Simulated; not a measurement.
# Cu2ZnSnS4: band gap against strain

Cu2ZnSnS4 (I-4, 18.809 Å³/atom and stress up to 0.01 GPa in the relaxed cell, c along z) under an equal strain ε along all three axes. LDA in a plane-wave DFT program (PAW, default set), 420 eV, 9×9×9 Γ-centred mesh, Fermi-Dirac smearing 0.05 eV; ions are relaxed, or left where forces stay under 0.02 eV/Å, within the symmetry of each cell. Against the start cell, which lies near the measured one, the relaxed cell differs by -6.1 % in volume and -1.9 % in c; the values below rest on it. Gaps are the smallest over the k-mesh and a band path, without spin-orbit coupling; in all rows the valence edge lies at Γ and the conduction edge at Γ.

Here s stands for strain and Eg for gap.

| strain (%) | gap (eV) |
|---|---|
| -3.00 | ? |
| -2.25 | 0.338 |
| -1.50 | 0.270 |
| -0.75 | 0.203 |
| 0.00 | 0.138 |

Fit Eg of the 4 rows that show it with a straight line. Means: s -1.1250, Eg 0.2373. About the means, the sum of products is -0.25013 and the sum of squares of s is 2.8125; the slope is their ratio. Least squares gives Eg = 0.1372 - 0.08893·s. Residuals (row less fit): 0.0007, -0.0006, -0.0009, 0.0008; standard error 0.0011 (degrees of freedom: 2). Over these rows the gap moves by -8.89 ± 0.06 eV per unit strain, or -3.0 eV per unit of ln V.

Predict the withheld Eg at s = -3.00 from the fit, and compare with the calculation.

Eg = 0.1372 - 0.08893 × (-3.00) = 0.4040 eV. The calculation gives 0.407 eV, 0.0030 eV above the prediction (1.1 % of the range of Eg in the table). The row lies outside the fitted rows, so this is an extrapolation. From the scatter of the fitted rows alone, a prediction at this place has a standard error of 0.0017 eV, so the miss is 1.8 times that.

The start is a measured cell from the literature; how it stands against other phases or cation orders wasn't checked. Other structures, which can take over under pressure, weren't tried. Spin-orbit coupling is left out, which can shift this property for ZnCu2SnS4. Rows are the converged runs of the series near zero and its far end; series whose fitted rows scatter by over a few per cent of the range, as at a crossing or softening among them, aren't shown in this form, nor equations of state whose B0' disagrees with the runs' pressures. Most that stay on the fit to the last digits aren't either.
